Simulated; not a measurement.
The parent structure is ZnF2 in the rutile structure (space group P4_2/mnm, No. 136; a = 4.717 Å, c = 3.129 Å). Axes: x, y, z lie along a, b, c of the conventional cell.

All numbers come from PBEsol, PAW, 420 eV (spin-orbit coupling left out).

Strains are applied to the cell and any free atomic positions relax.

One change was made to it. Results:

| quantity | base | after |
|---|---|---|
| pressure (mean of the normal stresses, compression positive) | 0.00 GPa | -1.49 GPa |
| shortest interatomic distance | 2.027 Å | 2.030 Å |
| energy relative to the base (free energy F) | 0 meV/atom | +1.0 meV/atom |
| electron mass | 0.40 mₑ along c, 0.44 mₑ across (at Γ) | 0.40 mₑ along z, 0.44 mₑ across (at Γ) |
| width of the top valence band | 1.21 eV | 1.22 eV |

**Question.** What was done to the base?
A) uniaxial strain ε_zz = +1.20 %
B) uniaxial strain ε_zz = +3.00 %
C) uniaxial strain ε_zz = +0.60 %
D) uniaxial strain ε_zz = +2.40 %

**Answer.** A, uniaxial strain ε_zz = +1.20 %. For comparison, the pressure in the other runs: uniaxial strain ε_zz = +0.60 % gives -0.75 GPa; uniaxial strain ε_zz = +3.00 % gives -3.56 GPa; uniaxial strain ε_zz = +2.40 % gives -2.90 GPa.

The levels and masses belong to the bands next to the band gap. Effective masses come from finite differences of ±0.01 Å⁻¹. Whether these cells are dynamically stable was not tested.
